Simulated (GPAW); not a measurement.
# Worked example: self-consistent single point of Cs2O (R-3m, 3 atoms in the cell) in GPAW

Method: PBEsol, GPAW PAW datasets PBEsol (made by gpaw-setup) (plane waves; GPAW 25.7.0).

Input as run:

```python
from ase import Atoms
from ase.units import GPa
from gpaw import GPAW, PW

atoms = Atoms(['Cs', 'Cs', 'O'],
              cell=[[2.098965, 1.211838, 6.697997],
                    [-2.098965, 1.211838, 6.697997],
                    [0.000000, -2.423676, 6.697997]],
              scaled_positions=[[0.257880, 0.257880, 0.257880],
                                [0.742120, 0.742120, 0.742120],
                                [0.000000, 0.000000, 0.000000]],
              pbc=True)

calc = GPAW(mode=PW(950),
            xc='PBEsol',
            kpts={'size': (8, 8, 8), 'gamma': True},
            occupations={'name': 'fixed-uniform'},
            nbands=-8,
            convergence={'density': 1e-05, 'energy': 1e-05, 'bands': -6},
            symmetry={'symmorphic': False, 'tolerance': 0.0005},
            maxiter=120,
            txt='-')

atoms.calc = calc

energy = atoms.get_potential_energy()
print('Energy (eV):', round(energy, 6))
forces = atoms.get_forces()
print('Forces (eV/Ang):')
print(forces.round(5))
stress = atoms.get_stress()
print('Stress (GPa, Voigt):', (stress / GPa).round(4))
```

The program printed (abridged):

```
Input parameters:
  convergence: {bands: -6,
                density: 1e-05,
                energy: 1e-05}
  kpts: {gamma: True,
         size: (8, 8, 8)}
  maxiter: 120
  mode: {ecut: 950.0,
         name: pw}
  nbands: -8
  occupations: {name: fixed-uniform}
  symmetry: {symmorphic: False,
             tolerance: 0.0005}
  xc: PBEsol

species:
  Cs:
    name: Caesium
    Z: 55.0
    valence: 9
    core: 46
    charge: 0.0
    file: Cs.PBEsol.gz

    # Using partial waves for Cs as LCAO basis

  O:
    name: Oxygen
    Z: 8.0
    valence: 6
    core: 2
    charge: 0.0
    file: O.PBEsol.gz

    # Using partial waves for O as LCAO basis

Reference energy: -425464.105841  # eV

Spin-paired calculation

Convergence criteria:
 Maximum [total energy] change in last 3 cyles: 1e-05 eV / valence electron
 Maximum integral of absolute [dens]ity change: 1e-05 electrons / valence electron
 Maximum integral of absolute [eigenst]ate change: 4e-08 eV^2 / valence electron
 Maximum number of scf [iter]ations: 120

Symmetries present (total): 12
Symmetries with fractional translations: 0
512 k-points: 8 x 8 x 8 Monkhorst-Pack grid + [1/16,1/16,1/16]
65 k-points in the irreducible part of the Brillouin zone
       k-points in crystal coordinates                weights
   0:     0.00000000    0.00000000    0.00000000          1/512
   1:     0.12500000    0.00000000   -0.12500000          6/512
   2:     0.12500000    0.00000000    0.00000000          6/512
   [... 7 lines left out ...]
          ...
  64:     0.50000000    0.50000000    0.50000000          1/512

Wave functions: Plane wave expansion
  Cutoff energy: 950.000 eV
  Number of coefficients (min, max): 6772, 6836
  Pulay-stress correction: 0.000000 eV/Ang^3 (de/decut=0.000000)

Occupation numbers: # Uniform distribution of occupation numbers

Eigensolver

Densities:
  Coarse grid: 54*54*54 grid
  Fine grid: 108*108*108 grid
  Total Charge: 0.000000

Density mixing:
  Method: separate
  Backend: pulay
  Linear mixing parameter: 0.05
  old densities: 5
  Damping of long wavelength oscillations: 50

Hamiltonian:
  XC and Coulomb potentials evaluated on a 108*108*108 grid
  External potential:
    NoExternalPotential

XC parameters: PBEsol with 2 nearest neighbor stencil

Number of atoms: 3
Number of atomic orbitals: 14
Number of bands in calculation: 20
Number of valence electrons: 24
Bands to converge: 14

Density initialized from atomic densities
  14 bands from LCAO basis set
  6 bands from random numbers

Atomic positions and initial magnetic moments

Positions:
   0 Cs    -0.000000    0.000000    5.181838    ( 0.0000,  0.0000,  0.0000)
   1 Cs    -0.000000   -0.000000   14.912153    ( 0.0000,  0.0000,  0.0000)
   2 O      0.000000    0.000000    0.000000    ( 0.0000,  0.0000,  0.0000)

Unit cell:
           periodic     x           y           z      points  spacing
  1. axis:    yes    2.098965    1.211838    6.697997    54     0.0662
  2. axis:    yes   -2.098965    1.211838    6.697997    54     0.0662
  3. axis:    yes    0.000000   -2.423676    6.697997    54     0.0662

  Lengths:   7.123017   7.123017   7.123017
  Angles:   34.275932  34.275932  34.275932

Effective grid spacing dv^(1/3) = 0.0866

     iter     time        total  log10-change:
                         energy   eigst   dens
iter:   1 --:--:--   -14.321421   +0.62
iter:   2 --:--:--   -13.119129   -0.41  -0.94
iter:   3 --:--:--   -10.768041   -0.76  -0.99
iter:   4 --:--:--   -10.945767   -1.73  -1.17
iter:   5 --:--:--   -10.425291   -1.56  -1.23
iter:   6 --:--:--   -10.426503   -2.91  -1.73
   [... 2 lines left out ...]
iter:   9 --:--:--   -10.408422   -4.49  -2.43
iter:  10 --:--:--   -10.408157   -4.62  -2.47
iter:  11 --:--:--   -10.408611   -4.03  -2.59
iter:  12 --:--:--   -10.408030   -4.59  -2.69
iter:  13 --:--:--   -10.408012   -4.97  -3.18
iter:  14 --:--:--   -10.408012c  -6.14  -3.40
iter:  15 --:--:--   -10.408005c  -5.62  -3.53
iter:  16 --:--:--   -10.408004c  -6.96  -3.65
iter:  17 --:--:--   -10.408004c  -7.08  -3.76
iter:  18 --:--:--   -10.408004c  -6.90  -3.87
iter:  19 --:--:--   -10.408005c  -6.73  -3.95
iter:  20 --:--:--   -10.408005c  -5.98  -4.03
iter:  21 --:--:--   -10.408004c  -6.83  -3.82
iter:  22 --:--:--   -10.408004c  -7.93c -4.07
iter:  23 --:--:--   -10.408003c  -7.38  -4.13
iter:  24 --:--:--   -10.408003c  -7.65c -4.29
iter:  25 --:--:--   -10.408003c  -8.77c -4.45
iter:  26 --:--:--   -10.408003c  -8.24c -4.51
iter:  27 --:--:--   -10.408003c  -8.69c -4.66
iter:  28 --:--:--   -10.408003c  -8.61c -4.77
iter:  29 --:--:--   -10.408003c  -9.14c -5.10c

Converged after 29 iterations.

Dipole moment: (-0.000000, 0.000000, 0.000000) |e|*Ang

Energy contributions relative to reference atoms: (reference = -425464.105841)

Kinetic:         +6.551709
Potential:       -2.731127
External:        +0.000000
XC:             -14.403211
Entropy (-ST):   +0.000000
Local:           +0.174627
SIC:             +0.000000
--------------------------
Free energy:    -10.408003
Extrapolated:   -10.408003

Showing only first 2 kpts
 Kpt  Band  Eigenvalues  Occupancy
  0    10      4.60477    2.00000
  0    11      4.60478    2.00000
  0    12      6.07328    0.00000
  0    13      8.77455    0.00000

  1    10      4.56849    2.00000
  1    11      4.80254    2.00000
  1    12      7.07959    0.00000
  1    13      8.91942    0.00000

Fermi level: 5.60337

Gap: 0.940 eV
Transition (v -> c):
  (s=0, k=44, n=11, [0.50, 0.00, 0.00]) -> (s=0, k=0, n=12, [0.00, 0.00, 0.00])
Direct/indirect transitions are different
Direct gap: 1.468 eV
Transition at: (s=0, k=0, n=11, [0.00, 0.00, 0.00])
Energy (eV): -10.408003

Forces in eV/Ang:
  0 Cs   -0.00000    0.00000    0.17677
  1 Cs   -0.00000   -0.00000   -0.17677
  2 O     0.00000    0.00000    0.00000

Stress tensor:
     0.005058    -0.000000     0.000000
     0.000000     0.005058     0.000000
     0.000000     0.000000     0.003964
Stress (GPa, Voigt): [ 0.8104  0.8104  0.6352  0.      0.     -0.    ]
```

The run converged in 29 iterations. GPAW prints stress with tension positive.

The starting cell comes from a database of computed structures (which also holds hypothetical and non-ambient phases and stackings), without a prior relaxation at this level.

Cost on one core of a shared machine: roughly 7 min.
